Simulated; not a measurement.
Here is the system:

```
CELL_PARAMETERS angstrom
     -1.79204     2.53438     5.37613
      1.79204    -2.53438     5.37613
      1.79204     2.53438    -5.37613
ATOMIC_POSITIONS crystal
  Hf 0.33310 0.33310 0.00000
  Zr 0.00000 0.00000 0.00000
  Hf 0.66690 0.66690 0.00000
  O  0.58181 0.83264 0.74917
  O  0.25167 0.50000 0.75167
  O  0.91653 0.16736 0.74917
  O  0.08347 0.83264 0.25083
  O  0.74833 0.50000 0.24833
  O  0.41819 0.16736 0.25083
```

No spin polarisation.

Computed with r2SCAN, no spin-orbit coupling. Settings: 11×11×11 k-points, 0.05 eV Fermi–Dirac smearing.

Q: Predict the band gap and gap character.

A: Band gap: 4.05 eV
Gap character (in this cell's own zone, which can be folded): direct at X

These are small ordered cells, not random alloys; other orderings at the same x differ. Spin-orbit coupling, missing from the scalar runs, can matter with Hf. No phonon test of stability was made. The cell was made from HfO2 by this change: x(Zr) = 0.333, 9 atoms, Immm.
